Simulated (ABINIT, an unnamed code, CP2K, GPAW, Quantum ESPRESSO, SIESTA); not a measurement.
## ZrS (Fm-3m, 2 atoms in the cell) computed with different codes at matched settings

Self-consistent single point.

```
ZrS
1.0
    0.00000     2.62351     2.62351
    2.62351     0.00000     2.62351
    2.62351     2.62351     0.00000
Zr S
1 1
Direct
  0.00000   0.00000   0.00000
  0.50000   0.50000   0.50000
```

All programs got the same cell, k-point mesh and kind of occupations (in the unnamed code's words: kpoints.mp_grid.grid = 11 11 11; scf.occupations.method = gaussian; scf.occupations.width = 0.02 Ry); potentials, basis and cutoffs are each program's usual ones.

```csv
code,model,pressure (GPa),k-points,cutoff
unnamed code,"PBEsol, PAW files made with PBE",-6.01,56,default
Quantum ESPRESSO,"PBEsol, PseudoDojo standard norm-conserving (PBESOL) pseudopotentials",-5.92,56,70 Ry
SIESTA,"GGA PBEsol, numerical atomic orbitals DZP, PseudoDojo PBEsol standard norm-conserving potentials (rewritten from UPF to PSML)",-5.91,666,grid 350 Ry
GPAW,"PBEsol, GPAW PAW datasets PBEsol (made by gpaw-setup)",-6.67,56,550 eV
ABINIT,"PBEsol, norm-conserving pseudopotentials (PseudoDojo nc-sr-04 PBEsol standard)",-5.93,56,33 Ha
CP2K,"PBEsol, GPW, DZVP-MOLOPT-SR-GTH basis, GTH-PBE potentials (GTH_POTENTIALS)",-6.41,666,grid 500 Ry
```

The spread over the programs that give each value: pressure within 0.76 GPa.

The starting cell comes from a database of computed structures (which also holds hypothetical and non-ambient phases and stackings), without a prior relaxation at this level. On the unnamed code's run: In the base run, with a pressure of about -6 GPa the cell is away from its equilibrium volume at this level.

**Question.** Why do the programs differ, and what cannot be compared?

**Answer.** Differences of this kind can come from the potentials, where these differ, and from what each basis and cutoff leave unconverged. The zero of total energies and Fermi levels follows the potentials and each program's conventions, so they are not compared here. SIESTA and CP2K use small atom-centred bases, whose incompleteness enters pressures, forces and empty levels differently from a plane-wave cutoff. The unnamed code's pressure is given at a fixed set of plane waves, as the other plane-wave codes print theirs. The smearing width is practically the same in all programs, so it does not explain the differences. The programs reduce the same mesh by symmetry to different extents, which changes the work and not the result.

Left out of this page: Elk and FLEUR (not drawn, or without a comparable value).

The unnamed code is a quantum-chemistry and plane-wave program.

Keys are those of the unnamed code.
